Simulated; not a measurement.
## Contacts of Pb

Plane-wave PAW runs of the program at PBE, 420 eV, without spin–orbit coupling and spin-polarised for magnetic metals alone: periodic stacks cut from bulk faces, the metal strained to the host, one local minimum each, barriers from the potential line-up.

```csv
metal face,host face,atoms; faces of host | metal; metal's strain (%),hole barrier (eV),electron barrier (eV)
(1) Pb (001),BN-zb (001),34; B/B | Pb/Pb; +1.7,1.93,2.53
(2) Pb (001),SiC-3C (001),71; C/C | Pb/Pb; -2.8,?,?
(3) Pb (110),C-dia (110),54; C/C | Pb/Pb; +0.2,?,?
(4) Pb (110),Mg2Si (110),54; MgSi/MgSi | Pb/Pb; +3.1,0.13,0.09
```

### Question
What belongs in the gaps?

### Answer

- (2) Pb (001), hole barrier (eV): 0.42
- (2) Pb (001), electron barrier (eV): 0.95
- (3) Pb (110), hole barrier (eV): 0.79
- (3) Pb (110), electron barrier (eV): 3.34
